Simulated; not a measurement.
Generalised stacking-fault line: AlN (wurtzite), prismatic {11-20} plane, cut in the gap of 1.57 Å between AlAlNN and AlAlNN layers, slip along <0001>

Level of theory: PBE (plane waves to 420 eV, PAW).

One fault in a tilted periodic cell of 10 layers (15.651 Å high, held); atoms relax along the normal alone, which with the held height raises the peaks somewhat. Slip vector 5.018 Å long. k-points: Γ-centred 5×5×2 mesh; occupations: Fermi-Dirac, 0.050 eV; spin polarisation not allowed. No spin-orbit coupling.

```
fraction of slip | γ (mJ/m²)
    0.000 |  0
    0.056 | # 320
    0.111 | ##### 1250
    0.167 | ########## 2626
    0.222 | ################ 4131
    0.278 | ##################### 5445
    0.333 | ######################### 6425
    0.389 | ############################ 7099
    0.444 | ############################# 7510
    0.500 | ############################## 7658
    0.556 | ############################# 7510
    0.611 | ############################ 7100
    0.667 | ######################### 6425
    0.722 | ##################### 5445
    0.778 | ################ 4131
    0.833 | ########## 2626
    0.889 | ##### 1249
    0.944 | # 320
```

```json
{
  "highest_fault_energy_on_the_line": "7660 mJ/m² at 0.50 of the slip",
  "inner minima (faults that can rest on this line)": "none on the points computed",
  "steepest rise (ideal shear stress of rigid slip, from neighbouring points)": "54 GPa",
  "pressure_of_the_held_cell_at_the_peak": "10.82 GPa"
}
```
